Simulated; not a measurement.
Start from SiO₂ (space group P4_32_12, No. 96; a = 5.030 Å, c = 7.013 Å).

Calculations: PBEsol, PAW, 420 eV (no spin-orbit coupling).

For the base:

- Band gap: 5.57 eV
- Lattice parameter a: 5.030 Å
- Width of the top valence band: 0.63 eV
- Electron mass: 0.54 mₑ (at Γ)

Now apply this change: a negative pressure, −1 GPa.

Q: How does this affect the band gap, lattice parameter a, width of the top valence band and electron mass?

A: The band gap drops by 0.076 eV (5.57 eV → 5.50 eV); the lattice parameter a grows by 0.127 Å to 5.157 Å; the width of the top valence band grows by 0.09 eV, from 0.63 eV to 0.72 eV; the electron mass changes from 0.54 mₑ (at Γ) to 0.56 mₑ (at Γ).

Load acts through the strain it causes; cell and atoms are relaxed under it. Masses are band curvatures over ±0.01 Å⁻¹ around the edge. No phonon test of stability was made.
